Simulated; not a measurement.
What pressure 1.8 GPa does to TaAs

Base system: TaAs (space group I4_1md, No. 109; a = 3.4288 Å, c = 11.5815 Å).

One thing is altered: cell and atoms relaxed at a pressure of 1.8 GPa.

The values are results of an electronic-structure code, PBEsol, PAW, cutoff 420 eV, no SOC, not measurements. k-mesh 19×19×19 (Γ-centred); smearing 0.05 eV (Fermi–Dirac).

```csv
quantity,base,changed,shift
density,12.48 g/cm³,12.60 g/cm³,+0.12 g/cm³
lattice parameter a,3.429 Å,3.420 Å,-0.009 Å
c/a ratio,3.378,3.372,-0.006
shortest interatomic distance,2.593 Å,2.586 Å,-0.0079 Å
band gap,zero,zero,–
```

Final structure:

```yaml
crystal:
  lattice:
    - [-1.71005, 1.71005, 5.76623]
    - [1.71005, -1.71005, 5.76623]
    - [1.71005, 1.71005, -5.76623]
  atoms:
    - { symbol: Ta, position: [0.99892, 0.99892, 0.00000] }
    - { symbol: Ta, position: [0.74892, 0.24892, 0.50000] }
    - { symbol: As, position: [0.41708, 0.41708, 0.00000] }
    - { symbol: As, position: [0.16708, 0.66708, 0.50000] }
```

Spin-orbit coupling, missing from the scalar runs, can matter with Ta. Load acts through the strain it causes; cell and atoms are relaxed under it. No phonon test of stability was made. The final runs are not spin-polarised. TaAs is a Weyl semimetal, so the zero gap is a property of the material.
